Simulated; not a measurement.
## A series of runs on the (001) slab of AuAl2 (cut from a parent of space group no. 225; 12 atoms in the cell)

```yaml
crystal:
  lattice:
    - [4.24264, 0.00000, 0.00000]
    - [-4.24264, 4.24264, 0.00000]
    - [0.00000, 0.00000, 26.50000]
  atoms:
    - { symbol: Al, position: [0.52701, 0.00688, 0.41508] }
    - { symbol: Al, position: [0.48719, 0.49752, 0.41381] }
    - { symbol: Al, position: [0.50730, 0.51399, 0.30335] }
    - { symbol: Al, position: [0.51456, 0.99610, 0.30431] }
    - { symbol: Al, position: [0.50554, 0.97640, 0.64439] }
    - { symbol: Al, position: [0.52680, 0.50469, 0.64082] }
    - { symbol: Al, position: [0.46338, 0.49007, 0.52614] }
    - { symbol: Al, position: [0.50586, 0.02772, 0.52957] }
    - { symbol: Au, position: [0.00389, 0.00165, 0.46953] }
    - { symbol: Au, position: [0.94839, 0.46755, 0.36213] }
    - { symbol: Au, position: [0.02485, 0.02126, 0.69610] }
    - { symbol: Au, position: [0.98521, 0.49616, 0.58157] }
```

Base run A: revPBE, PAW files made with PBE, self-consistent single point.

Its settings: basis.ecutwfc = 30.9 Ry; kpoints.mp_grid.grid = 7 5 1; hamiltonian.xc = revpbe; hamiltonian.pseudopotentials = {kind: paw} (the program's default PAW files); scf.occupations.method = gaussian; scf.occupations.width = 0.0073 Ry.

The starting cell has typed, rounded lattice constants, without a prior relaxation at this level. The slab is cut from that crystal, and its faces are unrelaxed. Its atoms were displaced at random. The two faces of this cut differ, and no dipole correction was used. In the base run, forces exceed 1 eV/Å.

ΔF is the free energy per atom less that of run A. 

Run A gave: largest force (eV/Å) 1.730; TS (meV/atom) 1.9; k-points 18.

Runs:
- B: kpoints.mp_grid.grid, scf.occupations.width = 5 4 1, 0.0022 Ry
- C: kpoints.mp_grid.grid, scf.occupations.width = 5 4 1, 0.0073 Ry
- D: kpoints.mp_grid.grid, scf.occupations.width = 5 4 1, 0.022 Ry
- E: kpoints.mp_grid.grid, scf.occupations.width = 6 5 1, 0.0022 Ry
- F: kpoints.mp_grid.grid, scf.occupations.width = 6 5 1, 0.0073 Ry
- G: kpoints.mp_grid.grid, scf.occupations.width = 6 5 1, 0.022 Ry
- H: kpoints.mp_grid.grid, scf.occupations.width = 7 5 1, 0.0022 Ry
- I: kpoints.mp_grid.grid, scf.occupations.width = 7 5 1, 0.022 Ry
- J: kpoints.mp_grid.grid, scf.occupations.width = 9 6 1, 0.0022 Ry
- K: kpoints.mp_grid.grid, scf.occupations.width = 9 6 1, 0.0073 Ry
- L: kpoints.mp_grid.grid, scf.occupations.width = 9 6 1, 0.022 Ry

Q: What does run J change against A?

A: The free energy goes up by 3.5 meV/atom and the largest force goes from 1.730 to 1.750 eV/Å.

```
run  ΔF (meV/atom)  largest force (eV/Å)  TS (meV/atom)  k-points
---  -------------  --------------------  -------------  --------
A             0.00                 1.730            1.9        18
B             1.22                 1.711            0.2        11
C             0.34                 1.701            1.9        11
D             -6.9                 1.722           15.9        11
E            -0.16                 1.794            0.3        16
F            -0.96                 1.783            1.4        16
G             -7.5                 1.753           15.4        16
H             0.91                 1.719            0.2        18
I             -7.2                 1.727           16.3        18
J              3.5                 1.750            0.2        28
K              2.7                 1.741            1.8        28
L             -5.0                 1.733           17.2        28
```

Keys are those of the program.
